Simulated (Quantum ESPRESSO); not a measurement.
**Input and output of a self-consistent single point for Zr2Au (I4/mmm, 3 atoms in the cell) (Quantum ESPRESSO)**

Level of theory: LDA (PZ), GBRV 1.5 ultrasoft (LDA) pseudopotentials (plane waves; Quantum ESPRESSO).

The input file:

```fortran
&CONTROL
  calculation = 'scf'
  outdir = './work'
  pseudo_dir = './'
  verbosity = 'high'
  tprnfor = .true.
  tstress = .true.
/
&SYSTEM
  ibrav = 0
  nat = 3
  ntyp = 2
  ecutwfc = 40
  ecutrho = 320
  occupations = 'smearing'
  smearing = 'fd'
  degauss = 0.0073499
/
&ELECTRONS
  conv_thr = 1.0d-9
/
ATOMIC_SPECIES
Zr    91.2240  zr_lda_v1.uspp.F.UPF
Au   196.9666  au_lda_v1.uspp.F.UPF
CELL_PARAMETERS {angstrom}
  -1.65513100     1.65513100     5.84295100
   1.65513100    -1.65513100     5.84295100
   1.65513100     1.65513100    -5.84295100
ATOMIC_POSITIONS {angstrom}
Zr    0.00000000    0.00000000    7.70918955
Zr    0.00000000    0.00000000    3.97671245
Au    0.00000000    0.00000000    0.00000000
K_POINTS {automatic}
6 6 6  0 0 0
```

The program printed (abridged):

```
     Message from routine setup:
     using ibrav=0 with symmetry is DISCOURAGED, use correct ibrav instead
     G-vector sticks info
     --------------------
     sticks:   dense  smooth     PW     G-vecs:    dense   smooth      PW
     Sum        2487    1233    465                41767    14717    3427

     bravais-lattice index     =            0
     lattice parameter (alat)  =      11.8946  a.u.
     unit-cell volume          =     432.0695 (a.u.)^3
     number of atoms/cell      =            3
     number of atomic types    =            2
     number of electrons       =        35.00
     number of Kohn-Sham states=           22
     kinetic-energy cutoff     =      40.0000  Ry
     charge density cutoff     =     320.0000  Ry
     scf convergence threshold =      1.0E-09
     mixing beta               =       0.7000
     number of iterations used =            8  plain     mixing
     Exchange-correlation= SLA  PZ   NOGX NOGC
                           (   1   1   0   0   0   0   0)

     crystal axes: (cart. coord. in units of alat)
               a(1) = (  -0.262955   0.262955   0.928283 )
               a(2) = (   0.262955  -0.262955   0.928283 )
               a(3) = (   0.262955   0.262955  -0.928283 )

     reciprocal axes: (cart. coord. in units 2 pi/alat)
               b(1) = (  0.000000  1.901469  0.538629 )
               b(2) = (  1.901469  0.000000  0.538629 )
               b(3) = (  1.901469  1.901469  0.000000 )

     ./zr_lda_v1.uspp.F.UPF
     Pseudo is Ultrasoft + core correction, Zval = 12.0
     Using radial grid of  887 points,  6 beta functions with:
     Q(r) pseudized with  6 coefficients,  rinner =    1.200   1.200   1.200
                                                       1.200   1.200

     ./au_lda_v1.uspp.F.UPF
     Pseudo is Ultrasoft + core correction, Zval = 11.0
     Using radial grid of  985 points,  7 beta functions with:
     Q(r) pseudized with  6 coefficients,  rinner =    1.900   1.900   1.900
                                                       1.900   1.900   1.900
                                                       1.900

     atomic species   valence    mass     pseudopotential
     Zr               12.00    91.22400     Zr( 1.00)
     Au               11.00   196.96660     Au( 1.00)

     16 Sym. Ops., with inversion, found

   Cartesian axes

     site n.     atom                  positions (alat units)
         1        Zr     tau(   1) = (   0.0000000   0.0000000   1.2247769  )
         2        Zr     tau(   2) = (   0.0000000   0.0000000   0.6317896  )
         3        Au     tau(   3) = (   0.0000000   0.0000000   0.0000000  )

   Crystallographic axes

     site n.     atom                  positions (cryst. coord.)
         1        Zr     tau(   1) = (  0.6597000  0.6597000  0.0000000  )
         2        Zr     tau(   2) = (  0.3403000  0.3403000  0.0000000  )
         3        Au     tau(   3) = (  0.0000000  0.0000000  0.0000000  )

     number of k points=    30  Fermi-Dirac smearing, width (Ry)=  0.0073
                       cart. coord. in units 2pi/alat
        k(    1) = (   0.0000000   0.0000000   0.0000000), wk =   0.0092593
        k(    2) = (   0.3169116   0.3169116   0.0000000), wk =   0.0370370
        k(    3) = (   0.6338231   0.6338231   0.0000000), wk =   0.0370370
   [... 27 lines left out ...]

     Dense  grid:    41767 G-vectors     FFT dimensions: (  72,  72,  72)

     Smooth grid:    14717 G-vectors     FFT dimensions: (  48,  48,  48)

     Initial potential from superposition of free atoms

     starting charge      34.9963, renormalised to      35.0000

     negative rho (up, down):  1.205E-01 0.000E+00

     Self-consistent Calculation

     iteration #  1     ecut=    40.00 Ry     beta= 0.70
     Davidson diagonalization with overlap

---- Real-time Memory Report at c_bands before calling an iterative solver
           304 MiB given to the printing process from OS
            72 MiB allocation reported by mallinfo(arena+hblkhd)
------------------
     ethr =  1.00E-02,  avg # of iterations =  2.0

     negative rho (up, down):  1.216E-01 0.000E+00

     total energy              =    -312.86173831 Ry
     estimated scf accuracy    <       1.05877898 Ry

     iteration #  2     ecut=    40.00 Ry     beta= 0.70
     Davidson diagonalization with overlap

---- Real-time Memory Report at c_bands before calling an iterative solver
           332 MiB given to the printing process from OS
            98 MiB allocation reported by mallinfo(arena+hblkhd)
------------------
     ethr =  3.03E-03,  avg # of iterations =  3.6

     negative rho (up, down):  1.220E-01 0.000E+00

     total energy              =    -312.73287863 Ry
     estimated scf accuracy    <       6.51687255 Ry

     iteration #  3     ecut=    40.00 Ry     beta= 0.70
     Davidson diagonalization with overlap

---- Real-time Memory Report at c_bands before calling an iterative solver
           332 MiB given to the printing process from OS
            98 MiB allocation reported by mallinfo(arena+hblkhd)
------------------
     ethr =  3.03E-03,  avg # of iterations =  3.2

     negative rho (up, down):  1.226E-01 0.000E+00

     total energy              =    -313.57894235 Ry
     estimated scf accuracy    <       0.15938301 Ry

   [... 6 blocks of this kind left out ...]

     iteration # 10     ecut=    40.00 Ry     beta= 0.70
     Davidson diagonalization with overlap

---- Real-time Memory Report at c_bands before calling an iterative solver
           334 MiB given to the printing process from OS
           101 MiB allocation reported by mallinfo(arena+hblkhd)
------------------
     ethr =  6.42E-11,  avg # of iterations =  5.0

     negative rho (up, down):  1.235E-01 0.000E+00

     total energy              =    -313.60193243 Ry
     estimated scf accuracy    <       0.00000002 Ry

     iteration # 11     ecut=    40.00 Ry     beta= 0.70
     Davidson diagonalization with overlap

---- Real-time Memory Report at c_bands before calling an iterative solver
           334 MiB given to the printing process from OS
           101 MiB allocation reported by mallinfo(arena+hblkhd)
------------------
     ethr =  4.66E-11,  avg # of iterations =  2.0

     negative rho (up, down):  1.235E-01 0.000E+00

     End of self-consistent calculation

          k = 0.0000 0.0000 0.0000 (  1827 PWs)   bands (ev):

   -34.6326 -34.5171 -12.9252 -12.5675 -12.5675 -12.4088 -12.3457 -12.3457
     6.7076   8.4840   8.8192   9.7290   9.7290  10.1039  11.1718  12.4879
    13.6269  14.8994  15.9416  15.9416  16.6496  16.7819

     occupation numbers
     1.0000   1.0000   1.0000   1.0000   1.0000   1.0000   1.0000   1.0000
     1.0000   1.0000   1.0000   1.0000   1.0000   1.0000   1.0000   1.0000
     0.9987   0.0022   0.0000   0.0000   0.0000   0.0000

          k = 0.3169 0.3169 0.0000 (  1843 PWs)   bands (ev):

   -34.6026 -34.5151 -12.8922 -12.6706 -12.6701 -12.4694 -12.4163 -12.3584
     7.6429   8.8627   9.1710   9.4324   9.4689   9.7218  12.1853  13.0933
    13.1119  14.9788  15.0649  15.6994  15.7563  16.1165

     occupation numbers
     1.0000   1.0000   1.0000   1.0000   1.0000   1.0000   1.0000   1.0000
     1.0000   1.0000   1.0000   1.0000   1.0000   1.0000   1.0000   1.0000
     1.0000   0.0010   0.0004   0.0000   0.0000   0.0000

   [... 28 blocks of this kind left out ...]

     the Fermi energy is    14.2893 ev

!    total energy              =    -313.60193243 Ry
     estimated scf accuracy    <          6.7E-11 Ry
     smearing contrib. (-TS)   =      -0.00458399 Ry
     internal energy E=F+TS    =    -313.59734845 Ry

     The total energy is F=E-TS. E is the sum of the following terms:
     one-electron contribution =     -26.87209022 Ry
     hartree contribution      =      35.66428331 Ry
     xc contribution           =     -97.34569097 Ry
     ewald contribution        =    -225.04385056 Ry

     convergence has been achieved in  11 iterations

     negative rho (up, down):  1.235E-01 0.000E+00

     Forces acting on atoms (cartesian axes, Ry/au):

     atom    1 type  1   force =     0.00000000    0.00000000   -0.00242643
     atom    2 type  1   force =     0.00000000   -0.00000000    0.00242643
     atom    3 type  2   force =     0.00000000    0.00000000    0.00000000

     Total force =     0.003431     Total SCF correction =     0.000030

     negative rho (up, down):  1.235E-01 0.000E+00
          total   stress  (Ry/bohr**3)                   (kbar)     P=      -81.23
  -0.00055474  -0.00000000   0.00000000          -81.60       -0.00        0.00
  -0.00000000  -0.00055474   0.00000000           -0.00      -81.60        0.00
   0.00000000   0.00000000  -0.00054700            0.00        0.00      -80.47

   JOB DONE.
```

The run converged in 11 iterations.

The starting cell comes from a database of computed structures (which also holds hypothetical and non-ambient phases and stackings), without a prior relaxation at this level. Its lattice was rescaled by up to half a per cent. With a pressure of about -8 GPa the cell is away from its equilibrium volume at this level.

Cost on one core of a shared machine: roughly 2 min.
